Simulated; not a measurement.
**Computed paths: F vacancy in InF3 (R-3c), charge state +1**

Consider F vacancy in InF3 (R-3c), charge state +1. The numbers are results of PBE, PAW (plane waves to 420 eV), not measurements.

Cell of 96 host sites held at the relaxed PBE lattice; the Γ point alone; Fermi-Dirac width 0.01 eV, spin-restricted; finite-size errors left in. Static, classical nuclei. The charge state is imposed; whether it is stable for some Fermi level was not computed. Forms of the defect that were not tried may lie lower.

Barriers: single points on a 2×2×2 k-point mesh shifted by half a step along c at the bands' geometries.

```json
[
 {"Route": "a nearby F atom hops onto the vacant site", "Start site over the lowest site run (eV)": "0.00", "Hop (Å)": "2.76", "Forward barrier (eV)": "0.53", "Backward barrier (eV)": "0.53", "Neighbours at the start": "In at 2.07, In at 2.15 Å", "Neighbours at the saddle": "In at 2.00 Å", "Saddle order": "not checked", "Forward, on the band's own sampling (eV)": "0.53"},
 {"Route": "a nearby F atom hops onto the vacant site", "Start site over the lowest site run (eV)": "0.00", "Hop (Å)": "2.80", "Forward barrier (eV)": "0.60", "Backward barrier (eV)": "0.60", "Neighbours at the start": "In at 2.07, In at 2.16 Å", "Neighbours at the saddle": "In at 1.99 Å", "Saddle order": "not checked", "Forward, on the band's own sampling (eV)": "0.60"},
 {"Route": "a nearby F atom hops onto the vacant site", "Start site over the lowest site run (eV)": "0.00", "Hop (Å)": "3.17", "Forward barrier (eV)": "1.04", "Backward barrier (eV)": "1.04", "Neighbours at the start": "2 In at 2.10 Å", "Neighbours at the saddle": "F at 2.61; In at 2.09 Å", "Saddle order": "not checked", "Forward, on the band's own sampling (eV)": "1.04"}
]
```

Paths come from climbing-image nudged elastic band runs. Of the routes that converged and passed our checks, the lowest saddle point lies 0.53 eV above the lowest of the sites run (a nearby F atom hops onto the vacant site); other sites, such as split forms, and other routes may lie lower.
